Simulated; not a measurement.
## A computed series for CsPbBr3: response to strain

The parent structure is CsPbBr3 in the cubic perovskite structure (space group Pm-3m, No. 221).

```
CsPbBr3
1.0
    5.77022     0.00000     0.00000
    0.00000     5.77022     0.00000
    0.00000     0.00000     5.77022
Cs Pb Br
1 1 3
Direct
  0.00000   0.00000   0.00000
  0.50000   0.50000   0.50000
  0.50000   0.00000   0.50000
  0.00000   0.50000   0.50000
  0.50000   0.50000   0.00000
```

Strains are applied to the cell and any free atomic positions relax.

Method: Kohn–Sham DFT with the LDA functional, run with PAW and 420 eV plane waves, no spin-orbit coupling.

| isotropic strain (%) | band gap (eV) |
|---|---|
| 0 | 1.17 |
| 0.6 | 1.25 |
| 1.2 | 1.32 |
| 1.8 | 1.40 |
| 2.4 | ? |
| 3 | 1.53 |

### Question
Fit E_g = E₀ + Dε (ε in %) to the rows shown and predict the withheld row.

### Answer
Least squares on the printed values gives E₀ = 1.18 eV, D = 120 meV per % of strain (largest residual 0.01 eV); this predicts 1.46 eV, and the run gives 1.46 eV, in agreement.

With Pb present, leaving out spin-orbit coupling can change the band edges. Whether these cells are dynamically stable was not tested. Many cubic perovskites are stable only at high temperature; tilts and polar distortions were not tested. This is not the structure that CsPbBr3 has at room temperature and ambient pressure.
